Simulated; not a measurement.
The parent structure is a 16-atom supercell of YSi in the rock salt structure (space group Fm-3m, No. 225; a = 5.8151 Å; a hypothetical phase, not in the database extracts checked) at its relaxed geometry.

Computed with PBE/PAW, scalar-relativistic without spin-orbit coupling, earlier PAW set.

One neutral defect a cell, atoms relaxed at fixed cell.

One change was made to it. Results:

The largest displacement of a host atom from its site in the perfect cell comes out as 2.16 Å; the pressure goes from zero to -1.9 GPa.

Problem. Name the change that was made.
A. H interstitial (started 2.06 Å from the nearest host atom), symmetric start
B. Y vacancy
C. Si on a Y site (antisite)
D. Si vacancy, symmetric start
E. C on a Si site

Solution. B, Y vacancy. Si atoms next to the vacancy move far off their sites towards it, so both values belong to a rebuilt structure, not to a simple vacancy in an intact rock salt lattice. For comparison, the pressure in the other runs: H interstitial (started 2.06 Å from the nearest host atom), symmetric start gives 0.2 GPa; Si vacancy, symmetric start gives 0.1 GPa; Si on a Y site (antisite) gives -0.9 GPa; C on a Si site gives -2.5 GPa.

The cell is small, so the values are those of an ordered compound at a high defect concentration; dilute-limit values will differ. Defects with a symmetric start kept the site's symmetry and may sit on a saddle; the others started slightly shaken. The final runs are not spin-polarised. An odd electron count without spin: Y7Si8, YSi, Y8Si8H and Y7Si9. YSi, Y8Si8H, Y8Si7 and Y7Si9 have a high density of states at the Fermi level and may be magnetic at this level.
